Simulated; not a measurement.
We consider antifluorite Li2Te, described by revPBE (PAW).

Run with plane-wave cutoff 520 eV, 10×10×10 k mesh, Fermi–Dirac smearing 0.01 eV, scalar-relativistic PAW data made under PBE.

Results at a series of volumes:

| V (Å³/atom) | E − E_lowest (meV/atom) | P (GPa) |
|---|---|---|
| 22.479 | 7.16 | 1.681 |
| 22.957 | 3.08 | 1.065 |
| 23.435 | 0.75 | 0.507 |
| 23.914 | 0.00 | 0.001 |
| 24.392 | 0.69 | -0.457 |
| 24.870 | 2.69 | -0.874 |
| 25.348 | 5.87 | -1.251 |

**Question.** What bulk modulus B0 and pressure derivative B′ does a third-order Birch–Murnaghan fit give?

**Answer.** V0 = 23.915 Å³/atom, B0 = 24.1 GPa, B′ = 3.9 (fit to the energies at full precision).

Measured, for comparison: equilibrium volume per atom 23.06 Å³/atom (temperature not stated, not corrected to a static lattice; as tabulated in Syrotyuk et al. (2015), arXiv:1510.06546). Computed (rounded) less measured: equilibrium volume per atom +3.7 %.

Spin–orbit coupling is not included.

Computed values are for the static lattice.
